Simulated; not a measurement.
Base system: Ni in the fcc (Cu type) structure (space group Fm-3m, No. 225; a = 3.5206 Å; ferromagnetic; relaxed with 0.1 eV smearing). Axes: x, y, z lie along the cube axes.

Method: PBE (PAW, spin-orbit coupling left out).

Now apply this change: tensor shear ε_xz = −2.71 % (engineering shear γ = -0.0542), atoms relaxed at fixed cell.

Q: Predict the stress tensor and what it implies for the stiffness.

A: Stress of the strained cell less that of the base (GPa, compression positive):
```
    1.1     0.0     7.2
    0.0    -0.2     0.0
    7.2     0.0     1.1
```

Then −Δσ/γ with γ = 2ε = -0.0542 gives secant stiffness values (nonlinear terms included at this strain): C55 ≈ 132 GPa.

As a check, the harmonic strain energy −½ V₀ Δσ:ε is 13 meV/atom; the computed energy rise is 13 meV/atom.

The magnetic state is the one reached from the starting moments; the real material's order can differ, and small cells can't hold many antiferromagnetic ones. No phonon test of stability was made.
